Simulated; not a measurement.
Surface energy of the (211) surface of RuAl in its 1x1 cell (cut with top plane Al + Ru, bottom plane Al + Ru), outermost plane spacing 1.23 Å in the ideal cut, worked from total energies, which count from the potentials' own zero.

Computed with PBE (plane waves to 420 eV, PAW).

Slab: 18 atoms, Al9Ru9, 9.8 Å thick at the start (thin: gaps and levels are the slab's own); k 9x7x1, smearing 0.1 eV, dipole-corrected; all atoms relaxed; held to the start's symmetry, so lower structures may exist; no spin, no spin-orbit, no U.

```
quantity                                               value
--------------------------------------------  --------------
slab, Al9Ru9                                  -57750.2088 eV
bulk cell, AlRu, on the slab's in-plane mesh   -6417.4683 eV
area of one face                                   22.098 Å²
```

What surface energy follows, as the mean over the slab's two faces?

the slab holds N = 9 bulk cells, so E(slab) − N·E(bulk) = 7.006 eV. Divided by 2A = 44.20 Å² this is 158.5 meV/Å², and with 1 eV/Å² = 16.02 J/m², γ = 2.54 J/m².
